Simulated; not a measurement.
A computed series for hypothetical diamond Ca: pressure series

Start from Ca in the diamond structure (space group Fd-3m, No. 227; a = 8.620 Å; a hypothetical phase, not in the database extracts checked).

Cell and atoms are relaxed at each pressure.

The values are results of PBE/PAW, scalar-relativistic without spin-orbit coupling, not measurements.

| variant | density | shortest interatomic distance |
|---|---|---|
| base | 0.83 g/cm³ | 3.733 Å |
| pressure 0.3 GPa | 0.89 g/cm³ | 3.646 Å |
| pressure 0.7 GPa | 0.96 g/cm³ | ___ |
| pressure 1.5 GPa | ___ | 3.403 Å |
| pressure 3 GPa | 1.39 g/cm³ | 3.146 Å |
| pressure 5 GPa | 1.76 g/cm³ | 2.907 Å |
| pressure 7.5 GPa | 2.40 g/cm³ | ___ |
| pressure 10 GPa | 2.63 g/cm³ | ___ |

Task: Some entries are withheld; estimate them.

Result: 
- pressure 0.7 GPa, shortest interatomic distance: 3.556 Å
- pressure 1.5 GPa, density: 1.10 g/cm³
- pressure 7.5 GPa, shortest interatomic distance: 2.623 Å
- pressure 10 GPa, shortest interatomic distance: 2.544 Å

Load acts through the strain it causes; cell and atoms are relaxed under it. No phonon test of stability was made. Competing high-pressure phases were not computed.
